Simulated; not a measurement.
Worked example: self-consistent single point of CuGe3 (P6_3/mmc, 8 atoms in the cell) in the unnamed code.

Computed with PBEsol with spin-orbit coupling, PAW files made with PBE (plane waves; the unnamed code).

```yaml
crystal:
  lattice:
    - [4.34544, 0.00000, 0.00000]
    - [-2.17272, 3.76326, 0.00000]
    - [0.00000, 0.00000, 8.93492]
  atoms:
    - { symbol: Cu, position: [0.66667, 0.33333, 0.75000] }
    - { symbol: Cu, position: [0.33333, 0.66667, 0.25000] }
    - { symbol: Ge, position: [0.66667, 0.33333, 0.07561] }
    - { symbol: Ge, position: [0.33333, 0.66667, 0.92439] }
    - { symbol: Ge, position: [0.33333, 0.66667, 0.57561] }
    - { symbol: Ge, position: [0.66667, 0.33333, 0.42439] }
    - { symbol: Ge, position: [0.00000, 0.00000, 0.75000] }
    - { symbol: Ge, position: [0.00000, 0.00000, 0.25000] }
```

Reference input (self-consistent single point, DFT, PBEsol, plane waves, PAW files made with PBE): kpoints.mp_grid.grid = 5 5 3; hamiltonian.xc = pbesol; hamiltonian.pseudopotentials = {kind: paw} (the program's default PAW files); scf.occupations.method = fermi_dirac; scf.occupations.width = 0.1 eV. This run's input differs from it in these lines:

Unnamed-code input:
```diff
@@ -18,3 +18,6 @@
   xc: pbesol
-  pseudopotentials: { paw: { folder: ./paw }, kind: paw }
+  pseudopotentials: { paw: { folder: ./paw }, kind: paw_fr }
+magnetization:
+  noncollinear: true
+  spin_orbit: true
 scf:
```

Output (repeated stretches shortened):

```
SCF iter   1: F=—  HF=-38699.469273 eV  |F-HF|=—  |Δ(HF+E_count)|=         —  Δρ=1.38e-1  dr2=1.98e1  dr2_m=0.00e0 (ungated)  ethr=3.10e-3  |M|=0.00e0 ∫|m|=0.00e0 μB  |m|>n=0.0e0 m-floor=0.0e0 τ_xc=0.0e0  β_m=0.30  ⟨swp⟩=5.7  Hψ=3139  notcnv=0  defer=38
all-band conjugate gradients solve this SCF's bands
preconditioner: auto → Kerker (q_TF=auto, 2.648 Å⁻¹)
spin=Noncollinear: Kerker preconditioning applied to the charge; magnetization (m_x, m_y, m_z) channels mix plain (no charge-response kernel on spin).
   [... lines left out ...]
SCF iter  12: F=—  HF=-38697.562714 eV  |F-HF|=—  |Δ(HF+E_count)|=   5.12e-7  Δρ=5.71e-5  dr2=3.49e-6  dr2_m=0.00e0 (ungated)  ethr=2.14e-9  |M|=0.00e0 ∫|m|=0.00e0 μB  |m|>n=0.0e0 m-floor=0.0e0 τ_xc=0.0e0  β_m=0.93  ⟨swp⟩=2.0  Hψ=1314  notcnv=0  defer=84
SCF iter  13: F=-38697.562714 eV  HF=-38697.562714 eV  |F-HF|=9.38e-8  |Δ(HF+E_count)|=   6.07e-7  Δρ=7.28e-6  dr2=6.31e-8  dr2_m=0.00e0 (ungated)  ethr=8.20e-11  |M|=0.00e0 ∫|m|=0.00e0 μB  |m|>n=0.0e0 m-floor=0.0e0 τ_xc=0.0e0  ⟨swp⟩=7.2  Hψ=3405  notcnv=0
SCF 1 converged in 13 iterations: F = -38697.562714 eV  dr2 = 6.31e-8
Magnetization: |M| = 0.0000 μB,  M = (+0.0000, +0.0000, +0.0000) μB
Absolute magnetization: 0.0000 μB (∫|m|)
  site 0: m = (+0.0000, +0.0000, +0.0000) μB, |m| = 0.0000 μB  (R = 1.03 Å)
  site 1: m = (+0.0000, +0.0000, +0.0000) μB, |m| = 0.0000 μB  (R = 1.03 Å)
  site 2: m = (+0.0000, +0.0000, +0.0000) μB, |m| = 0.0000 μB  (R = 1.18 Å)
  site 3: m = (+0.0000, +0.0000, +0.0000) μB, |m| = 0.0000 μB  (R = 1.18 Å)
  site 4: m = (+0.0000, +0.0000, +0.0000) μB, |m| = 0.0000 μB  (R = 1.18 Å)
  site 5: m = (+0.0000, +0.0000, +0.0000) μB, |m| = 0.0000 μB  (R = 1.18 Å)
  site 6: m = (+0.0000, +0.0000, +0.0000) μB, |m| = 0.0000 μB  (R = 1.03 Å)
  site 7: m = (+0.0000, +0.0000, +0.0000) μB, |m| = 0.0000 μB  (R = 1.03 Å)
Free energy (F): -38697.562714 eV
   [... lines left out ...]
Fermi energy:    10.896246 eV
   [... lines left out ...]
  atom   8  Ge     0.00000000     0.00000000     0.00000000
--- Stress (GPa, compression-positive) ---
       -4.439608       0.000000       0.000000
        0.000000      -4.439608       0.000000
        0.000000       0.000000      -3.803702
  P = ⅓ Tr σ = -4.2276 GPa (-42.276 kbar)
  The stress holds the Pulay correction. Without it, at fixed plane waves, as pw.x and ABINIT print it: P = -4.2859 GPa
```

The run converged in 13 iterations. Against the reference run the pressure hardly changes (-4.22 to -4.23 GPa) and the largest force stays at 0.039 eV/Å.

The starting cell comes from a database of computed structures (which also holds hypothetical and non-ambient phases and stackings), without a prior relaxation at this level. With a pressure of about -4 GPa the cell is away from its equilibrium volume at this level. The unnamed code's pressure includes its estimate of the finite-basis (Pulay) stress.

Cost on one core of a shared machine: roughly 40 s.
